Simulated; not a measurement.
## CoAl (Pm-3m): the defect V_Al

These are PBE, PAW (plane waves to 420 eV) values and carry that method's errors. Cell and caveats: 54-site cell; 4×4×4 shifted k-points; start: the Al site; no Hubbard U; finite-size errors of tenths of an eV; the relaxation kept the symmetry of the starting site.

Neighbours after relaxation, in Å: of the emptied site: Co 2.45, Co 2.45, Co 2.45, Co 2.45, Co 2.45, Co 2.45, Co 2.45, Co 2.45 (the whole nearest shell).

Formation energies E_f are those of the neutral cell. Chemical conditions: Al-rich (Δμ(Al) = -0.26 eV, bounded by Al5Co2 (P6_3/mmc); only phases computed here count, gases as isolated molecules at 0 K); Co-rich (Δμ(Al) = -1.18 eV; only phases computed here count, gases as isolated molecules at 0 K). Reference phases: Al: fcc Al.

```
charge         moment (μB)  point group  largest move off a lattice site (Å)  E_f, Al-rich (eV)  E_f, Co-rich (eV)
------  ------------------  -----------  -----------------------------------  -----------------  -----------------
0       not spin-polarised           Oh                                 0.04               2.78               1.86
```

Point groups are those of the whole cell at tolerances of 0.03 and 0.1 Å ("near" where only the looser one holds); none is given for unsettled states.

All states together cost roughly 5 core-minutes.
